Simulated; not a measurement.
Start of a relaxation of Ga(P,As) alloy cell Ga4AsP3 (zinc blende start), prepared with a machine-learned potential:

```
CELL_PARAMETERS angstrom
     11.12771     0.00088     0.00003
      0.00088    11.12819    -0.00029
      0.00003    -0.00029    11.12744
ATOMIC_POSITIONS crystal
  Ga 0.50085 0.99926 0.99896
  Ga 0.75520 0.24387 0.00673
  Ga 0.75048 0.00038 0.25146
  Ga 0.99530 0.00647 0.00643
  Ga 0.24733 0.24662 0.99909
  Ga 0.49603 0.49316 0.00672
  Ga 0.75562 0.75776 0.99476
  Ga 0.24732 0.00157 0.24955
  Ga 0.49540 0.24231 0.24604
  Ga 0.76217 0.49906 0.24950
  Ga 0.50165 0.00211 0.49779
  Ga 0.75567 0.24318 0.50553
  Ga 0.75148 0.00061 0.75052
  Ga 0.99960 0.49965 0.99988
  Ga 0.24839 0.75140 0.01130
  Ga 0.99926 0.24703 0.25008
  Ga 0.24316 0.49445 0.24672
  Ga 0.50127 0.76255 0.25084
  Ga 0.99904 0.99976 0.49990
  Ga 0.24383 0.24323 0.49273
  Ga 0.50580 0.50560 0.50483
  Ga 0.75158 0.75263 0.49724
  Ga 0.25348 0.00615 0.74534
  Ga 0.50143 0.23784 0.75012
  Ga 0.75641 0.50355 0.74559
  Ga 0.00002 0.75123 0.25051
  Ga 0.99455 0.49349 0.49362
  Ga 0.24897 0.76239 0.50005
  Ga 0.99964 0.24848 0.75079
  Ga 0.24261 0.49443 0.75541
  Ga 0.50569 0.75755 0.74613
  Ga 0.98964 0.75245 0.74963
  P  0.62550 0.12167 0.12515
  P  0.87965 0.37239 0.12433
  P  0.87610 0.12309 0.37516
  P  0.12445 0.12602 0.12644
  P  0.36989 0.36912 0.12546
  As 0.62829 0.62809 0.12551
  P  0.87498 0.87711 0.12678
  P  0.37347 0.12165 0.37341
  As 0.62740 0.37131 0.37408
  P  0.87688 0.62784 0.37483
  P  0.62731 0.12008 0.62432
  P  0.87677 0.37282 0.62478
  P  0.87527 0.12495 0.87433
  P  0.12148 0.62368 0.12702
  P  0.37462 0.88048 0.12626
  P  0.12139 0.37128 0.37242
  As 0.37328 0.62703 0.37288
  P  0.62757 0.87888 0.37659
  P  0.12308 0.12493 0.62365
  As 0.37333 0.37069 0.62390
  P  0.63037 0.63018 0.62493
  P  0.87220 0.87749 0.62286
  P  0.37476 0.12281 0.87767
  As 0.62833 0.37226 0.87451
  P  0.87522 0.62450 0.87609
  P  0.12253 0.87856 0.37313
  As 0.12133 0.62535 0.62253
  P  0.37838 0.88054 0.62358
  P  0.12097 0.37092 0.87828
  As 0.37572 0.62688 0.87533
  P  0.62696 0.87863 0.87392
  As 0.12366 0.87854 0.87608
```

Computed with PBE (plane waves to 420 eV, PAW). Spin–orbit coupling is left out. Its k-point mesh 2×2×2 shifted by 0.5, 0.5, 0.5, Fermi–Dirac width 0.01 eV.

Held fixed: nothing of the cell; free forces relaxed under 0.03 eV/Å.

### Question
What does it relax into, and how much energy is released?

### Answer
The energy falls by 0.186 eV, and the end has space group P1.

```
CELL_PARAMETERS angstrom
     11.12718     0.00203     0.00004
      0.00203    11.12764    -0.00046
      0.00004    -0.00046    11.12609
ATOMIC_POSITIONS crystal
  Ga 0.50016 0.99966 0.99951
  Ga 0.75367 0.24661 0.00372
  Ga 0.75007 0.00006 0.25096
  Ga 0.99717 0.00411 0.00379
  Ga 0.24865 0.24820 0.99960
  Ga 0.49718 0.49574 0.00404
  Ga 0.75324 0.75400 0.99627
  Ga 0.24887 0.00071 0.24965
  Ga 0.49653 0.24570 0.24716
  Ga 0.75753 0.49995 0.24958
  Ga 0.50110 0.00103 0.49893
  Ga 0.75345 0.24529 0.50368
  Ga 0.75051 0.00039 0.75006
  Ga 0.99960 0.49987 0.99971
  Ga 0.24945 0.75088 0.00751
  Ga 0.99999 0.24877 0.24995
  Ga 0.24561 0.49597 0.24758
  Ga 0.50099 0.75809 0.25023
  Ga 0.99951 0.99973 0.49987
  Ga 0.24601 0.24637 0.49514
  Ga 0.50381 0.50377 0.50352
  Ga 0.75069 0.75135 0.49849
  Ga 0.25286 0.00352 0.74705
  Ga 0.50106 0.24198 0.75011
  Ga 0.75365 0.50294 0.74716
  Ga 0.00000 0.75049 0.25057
  Ga 0.99707 0.49607 0.49573
  Ga 0.24923 0.75767 0.50018
  Ga 0.99988 0.24940 0.75049
  Ga 0.24533 0.49626 0.75378
  Ga 0.50382 0.75443 0.74712
  Ga 0.99311 0.75103 0.74980
  P  0.62521 0.12294 0.12507
  P  0.87799 0.37368 0.12498
  P  0.87595 0.12388 0.37498
  P  0.12465 0.12564 0.12596
  P  0.37166 0.37145 0.12520
  As 0.62695 0.62695 0.12507
  P  0.87505 0.87621 0.12602
  P  0.37390 0.12293 0.37394
  As 0.62696 0.37283 0.37481
  P  0.87618 0.62612 0.37493
  P  0.62636 0.12195 0.62485
  P  0.87604 0.37374 0.62491
  P  0.87509 0.12486 0.87514
  P  0.12282 0.62413 0.12612
  P  0.37489 0.87833 0.12604
  P  0.12272 0.37261 0.37299
  As 0.37393 0.62687 0.37388
  P  0.62629 0.87739 0.37585
  P  0.12386 0.12488 0.62394
  As 0.37407 0.37190 0.62480
  P  0.62844 0.62840 0.62500
  P  0.87322 0.87638 0.62387
  P  0.37490 0.12377 0.87602
  As 0.62707 0.37299 0.87492
  P  0.87506 0.62518 0.87514
  P  0.12376 0.87729 0.37394
  As 0.12221 0.62516 0.62380
  P  0.37704 0.87837 0.62391
  P  0.12261 0.37255 0.87712
  As 0.37503 0.62627 0.87587
  P  0.62627 0.87732 0.87414
  As 0.12403 0.87701 0.87588
```
